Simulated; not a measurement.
Consider Cs2AgBiBr6 (space group Fm-3m, No. 225; a = 11.4791 Å). Axes: x, y, z lie along the cube axes.

The values are results of DFT with PBE, PAW potentials and a 420 eV plane-wave cutoff, without spin-orbit coupling, not measurements.

For the base:

| Property | Value |
|---|---|
| Hole mass | 0.21 mₑ along k, 0.82 mₑ across (at X) |
| Shortest interatomic distance | 2.854 Å |
| Smallest direct gap | 2.30 eV |

It is then changed as follows: biaxial strain +0.75 %, plane normal [001], relaxed out of plane (Cartesian); in-plane vectors clamped, the third vector and the atoms free.

Question: What does the calculation give for the hole mass after the change?

Answer: The hole mass becomes 0.21 mₑ along k, 0.73 mₑ across (at X) (base: 0.21 mₑ along k, 0.82 mₑ across (at X)).

Question: Estimate the effect on the energy relative to the base.

Answer: The energy goes up by 0.4 meV/atom.

Question: What does the calculation give for the shortest interatomic distance after the change?

Answer: The shortest interatomic distance shrinks by 0.0408 Å, from 2.854 Å to 2.814 Å.

Question: Predict the new in-plane stress.

Answer: The mean in-plane stress (compression positive) amounts to -0.2 GPa.

Question: What happens to the smallest direct gap?

Answer: The smallest direct gap goes up by 0.02 eV, from 2.30 eV to 2.32 eV.

Spin-orbit coupling, missing from the scalar runs, can matter with Bi. Masses are band curvatures over ±0.01 Å⁻¹ around the edge. Along k means along the line from Γ to the band edge. Whether these cells are dynamically stable was not tested.
